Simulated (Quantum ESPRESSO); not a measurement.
The steps of a band-structure calculation for TiCo (Pm-3m, 2 atoms in the cell) with Quantum ESPRESSO.

Level of theory: PBEsol, GBRV 1.5 ultrasoft (PBESOL) pseudopotentials (plane waves; Quantum ESPRESSO).

Step 1 (scf):

```fortran
&CONTROL
   calculation = 'scf'
   prefix = 'tico'
   outdir = './work'
   pseudo_dir = './'
   tprnfor = .true.
   tstress = .true.
/
&SYSTEM
   ibrav = 0
   nat = 2
   ntyp = 2
   ecutwfc = 50
   ecutrho = 400
   occupations = 'smearing'
   smearing = 'cold'
   degauss = 0.019992
   nbnd = 21
   nspin = 2
   starting_magnetization(1) = 0.083
   starting_magnetization(2) = 0.176
/
&ELECTRONS
   conv_thr = 1.0d-9
   mixing_beta = 0.4
/
ATOMIC_SPECIES
Ti    47.8670  ti_pbesol_v1.4.uspp.F.UPF
Co    58.9332  co_pbesol_v1.2.uspp.F.UPF
ATOMIC_POSITIONS {crystal}
Ti    0.000000000    0.000000000    0.000000000
Co    0.500000000    0.500000000    0.500000000
K_POINTS {automatic}
11 11 11  0 0 0
CELL_PARAMETERS {angstrom}
   2.986110000     0.000000000     0.000000000
   0.000000000     2.986110000     0.000000000
   0.000000000     0.000000000     2.986110000
```

Step 2 (bands):

```fortran
&CONTROL
   calculation = 'bands'
   prefix = 'tico'
   outdir = './work'
   pseudo_dir = './'
   verbosity = 'high'
/
&SYSTEM
   ibrav = 0
   nat = 2
   ntyp = 2
   ecutwfc = 50
   ecutrho = 400
   occupations = 'smearing'
   smearing = 'cold'
   degauss = 0.019992
   nbnd = 22
   nspin = 2
   starting_magnetization(1) = 0.083
   starting_magnetization(2) = 0.176
/
&ELECTRONS
   conv_thr = 1.0d-9
   startingwfc = 'random'
   diago_thr_init = 1.0d-6
   diagonalization = 'cg'
/
ATOMIC_SPECIES
Ti    47.8670  ti_pbesol_v1.4.uspp.F.UPF
Co    58.9332  co_pbesol_v1.2.uspp.F.UPF
ATOMIC_POSITIONS {crystal}
Ti    0.000000000    0.000000000    0.000000000
Co    0.500000000    0.500000000    0.500000000
K_POINTS {crystal_b}
8
  0.00000000   0.00000000   0.00000000  11  ! G
  0.00000000   0.50000000   0.00000000  11  ! X
  0.50000000   0.50000000   0.00000000  15  ! M
  0.00000000   0.00000000   0.00000000  18  ! G
  0.50000000   0.50000000   0.50000000  15  ! R
  0.00000000   0.50000000   0.00000000   1  ! X
  0.50000000   0.50000000   0.00000000  11  ! M
  0.50000000   0.50000000   0.50000000   1  ! R
CELL_PARAMETERS {angstrom}
   2.986110000     0.000000000     0.000000000
   0.000000000     2.986110000     0.000000000
   0.000000000     0.000000000     2.986110000
```

Step 3 (bands.x):

```fortran
&BANDS
   prefix = 'tico'
   outdir = './work'
   filband = 'bands.dat'
   lsym = .false.
/
```

Output of bands (abridged):

```
     Atomic positions and unit cell read from directory:
     ./work/tico.save/

     Message from routine setup:
     using ibrav=0 with symmetry is DISCOURAGED, use correct ibrav instead
     G-vector sticks info
     --------------------
     sticks:   dense  smooth     PW     G-vecs:    dense   smooth      PW
     Sum        1005     505    169                24207     8601    1575

     bravais-lattice index     =            0
   [... lines left out ...]
     unit-cell volume          =     179.6859 (a.u.)^3
     atomic species   magnetization
   [... lines left out ...]

     ethr =  1.00E-06,  avg # of iterations = 24.8

     End of band structure calculation

 ------ SPIN UP ------------

          k = 0.0000 0.0000 0.0000 (  1045 PWs)   bands (ev):

   -78.9874 -42.3852 -42.3852 -42.3852 -40.4538 -16.6590 -16.6590 -16.6590
     8.6765  12.3181  12.3181  14.5352  14.5352  14.5352  16.9726  16.9726
    19.1298  19.1298  19.1298  25.2542  25.2542  25.2542

          k = 0.0000 0.0455 0.0000 (  1041 PWs)   bands (ev):

   -78.9874 -42.3858 -42.3852 -42.3852 -40.4529 -16.6653 -16.6586 -16.6586
     8.7177  12.3349  12.3368  14.5320  14.5320  14.5417  16.9539  16.9804
    19.0711  19.0711  19.1216  25.0440  25.3537  25.3537

   [... 81 blocks of this kind left out ...]

 ------ SPIN DOWN ----------

          k = 0.0000 0.0000 0.0000 (  1045 PWs)   bands (ev):

   -77.8996 -41.3402 -41.3402 -41.3402 -40.5023 -16.7087 -16.7087 -16.7087
     8.6734  12.8189  12.8189  15.1726  15.1726  15.1726  17.3876  17.3876
    19.2052  19.2052  19.2052  25.2858  25.2858  25.2858

          k = 0.0000 0.0455 0.0000 (  1041 PWs)   bands (ev):

   -77.8996 -41.3411 -41.3403 -41.3402 -40.5011 -16.7150 -16.7082 -16.7082
     8.7147  12.8381  12.8384  15.1697  15.1697  15.1807  17.3646  17.3965
    19.1440  19.1440  19.1952  25.0798  25.3875  25.3875

   [... 81 blocks of this kind left out ...]
```

Output of bands.x (abridged):

```
     Reading xml data from directory:

     ./work/tico.save/

     G-vector sticks info
     --------------------
     sticks:   dense  smooth     PW     G-vecs:    dense   smooth      PW
     Sum        1005     505    169                24207     8601    1575

     negative rho (up, down):  3.317E-04 3.210E-04
     Reading collected, re-writing distributed wavefunctions
     high-symmetry point:  0.0000 0.0000 0.0000   x coordinate   0.0000
     high-symmetry point:  0.0000 0.5000 0.0000   x coordinate   0.5000
     high-symmetry point:  0.5000 0.5000 0.0000   x coordinate   1.0000
     high-symmetry point:  0.0000 0.0000 0.0000   x coordinate   1.7071
     high-symmetry point:  0.5000 0.5000 0.5000   x coordinate   2.5731
     high-symmetry point:  0.0000 0.5000 0.0000   x coordinate   3.2802
     high-symmetry point:  0.5000 0.5000 0.0000   x coordinate   3.2802
     high-symmetry point:  0.5000 0.5000 0.5000   x coordinate   3.7802

     Plottable bands (eV) written to file bands.dat.gnu
     Bands written to file bands.dat

   JOB DONE.
```

The starting cell comes from a database of computed structures (which also holds hypothetical and non-ambient phases and stackings), without a prior relaxation at this level. The scf run converged to a ferromagnetic state with 0.72 μB per cell, with about 0.84 μB on Co and a small opposite moment (0.06 μB) on Ti, hence the spin-split bands. Real TiCo is a paramagnet without ordered moments, so this splitting belongs to the calculation, not to the measured material. With one Co atom in the cell, the Co moments can only be parallel to each other.
